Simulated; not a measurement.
**InSe: thickness series**

Base system: InSe in the beta-GaS type structure (space group P6_3/mmc, No. 194; layered, stacked along the Cartesian z axis).

```xyz
8
Lattice="4.0321 0.0000 0.0000 -2.0160 3.4919 0.0000 0.0000 0.0000 16.7641" Properties=species:S:1:pos:R:3 pbc="T T T"
In     0.0000     2.3279    11.1762
In     2.0160     1.1640     2.7942
In     2.0160     1.1640     5.5879
In     0.0000     2.3279    13.9699
Se     0.0000     2.3279     1.5074
Se     2.0160     1.1640     9.8895
Se     2.0160     1.1640    15.2567
Se     0.0000     2.3279     6.8746
```

Free-standing slabs (2 atom(s) a layer) normal to the stacking axis with 15 Å of vacuum; in-plane cell relaxed.

Level of theory: plane-wave PAW DFT at the PBE-D3(BJ) level (unnamed code 420 eV), without spin-orbit coupling.

Candidates:
(a) 4 layers
(b) 2 layers
(c) 3 layers
(d) 1 layer

Problem. Order them by thickness between the outermost nuclei, lowest first.

Solution. (d) 1 layer (1.23 Å), (b) 2 layers (5.38 Å), (c) 3 layers (9.53 Å), (a) 4 layers (13.77 Å)

No phonon test of stability was made. The final runs are not spin-polarised.
